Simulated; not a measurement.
Consider a periodic stack without vacuum, TiAl (1 0 1) on monoclinic HfO2 (1 0 0), one O vacancy in the substrate about 2 Å from each interface (film strained to the substrate, faces as cut): substrate slab Hf12O22, film Ti8Al8, surface cells [[0, 1], [-1, 0]] and [[2, 0], [0, 1]], film strained by -5.3 and +5.2 %, faces O/O and AlTi/AlTi as cut (like faces can put a slab off its formula). Its start:

```yaml
crystal:
  lattice:
    - [5.35245, 0.00000, 0.03061]
    - [0.00000, 5.21201, -0.09350]
    - [0.59380, 1.27378, 25.51420]
  atoms:
    - { symbol: Hf, position: [0.32079, 0.40515, 0.18004] }
    - { symbol: Hf, position: [0.04008, 0.38587, 0.06903] }
    - { symbol: Hf, position: [0.54617, 0.94707, 0.06361] }
    - { symbol: Hf, position: [0.85043, 0.86311, 0.17938] }
    - { symbol: O, position: [0.83351, 0.06994, 0.11382] }
    - { symbol: O, position: [0.34608, 0.21688, 0.11455] }
    - { symbol: O, position: [0.00839, 0.56414, 0.14364] }
    - { symbol: O, position: [0.57121, 0.13448, 0.21600] }
    - { symbol: O, position: [0.78577, 0.64971, 0.04550] }
    - { symbol: O, position: [0.29100, 0.67756, 0.05166] }
    - { symbol: O, position: [0.07210, 0.13220, 0.21627] }
    - { symbol: Hf, position: [0.13757, 0.38317, 0.38022] }
    - { symbol: Hf, position: [0.83188, 0.34226, 0.27086] }
    - { symbol: Hf, position: [0.33578, 0.90830, 0.27065] }
    - { symbol: Hf, position: [0.63526, 0.82170, 0.37984] }
    - { symbol: O, position: [0.32223, 0.68664, 0.33757] }
    - { symbol: O, position: [0.65094, 0.03951, 0.31069] }
    - { symbol: O, position: [0.15393, 0.19463, 0.31099] }
    - { symbol: O, position: [0.82374, 0.54080, 0.33791] }
    - { symbol: O, position: [0.38297, 0.09090, 0.42479] }
    - { symbol: O, position: [0.58994, 0.62494, 0.22632] }
    - { symbol: O, position: [0.08976, 0.63772, 0.23895] }
    - { symbol: O, position: [0.87370, 0.10295, 0.40645] }
    - { symbol: Hf, position: [0.95711, 0.29515, 0.57805] }
    - { symbol: Hf, position: [0.65411, 0.32146, 0.46916] }
    - { symbol: Hf, position: [0.13122, 0.84994, 0.47401] }
    - { symbol: Hf, position: [0.45047, 0.76817, 0.58830] }
    - { symbol: O, position: [0.16135, 0.63719, 0.53706] }
    - { symbol: O, position: [0.98101, 0.17533, 0.49797] }
    - { symbol: O, position: [0.64316, 0.49079, 0.53649] }
    - { symbol: O, position: [0.26535, 0.09522, 0.58037] }
    - { symbol: O, position: [0.39901, 0.58505, 0.43242] }
    - { symbol: O, position: [0.89608, 0.60833, 0.43344] }
    - { symbol: O, position: [0.75119, 0.97773, 0.58332] }
    - { symbol: Ti, position: [0.44220, 0.52403, 0.69860] }
    - { symbol: Ti, position: [0.94327, 0.53543, 0.69326] }
    - { symbol: Al, position: [0.19255, 0.03461, 0.69304] }
    - { symbol: Al, position: [0.69078, 0.03565, 0.69292] }
    - { symbol: Ti, position: [0.42624, 0.22760, 0.78585] }
    - { symbol: Ti, position: [0.92766, 0.23805, 0.78277] }
    - { symbol: Al, position: [0.17708, 0.73348, 0.78512] }
    - { symbol: Al, position: [0.67863, 0.73517, 0.78487] }
    - { symbol: Ti, position: [0.41119, 0.92538, 0.87754] }
    - { symbol: Ti, position: [0.91435, 0.93577, 0.87384] }
    - { symbol: Al, position: [0.16074, 0.43057, 0.87690] }
    - { symbol: Al, position: [0.66067, 0.43316, 0.87571] }
    - { symbol: Ti, position: [0.38540, 0.63606, 0.97171] }
    - { symbol: Ti, position: [0.88447, 0.65665, 0.96659] }
    - { symbol: Al, position: [0.14348, 0.13789, 0.96629] }
    - { symbol: Al, position: [0.64617, 0.14884, 0.96211] }
```

The start was prepared with a machine-learned potential, and the result is one local minimum, with the in-plane cell held and forces under 0.04 eV/Å; the film can end far from its bulk form.

All values below come from PBE (plane waves to 420 eV, PAW). Scalar-relativistic, without spin–orbit coupling; the runs are not spin-polarised; PBE gaps are too small against experiment. Its k-point mesh 5×5×1, Fermi–Dirac width 0.05 eV.

Q: Predict the relaxed interface.

A: 
- interface area: 27.9 Å²
- period: 25.34 Å
- gaps between the outermost planes at the two interfaces: 1.91 and 1.90 Å
- Hf–Ti contacts across the interfaces within 1.22 times the sum of covalent radii: 8, mean 3.35 Å
- Al–Hf contacts across the interfaces within 1.22 times the sum of covalent radii: 6, mean 3.15 Å
- O–Ti contacts across the interfaces within 1.22 times the sum of covalent radii: 2, mean 1.93 Å
- Al–O contacts across the interfaces within 1.22 times the sum of covalent radii: 1, mean 1.92 Å
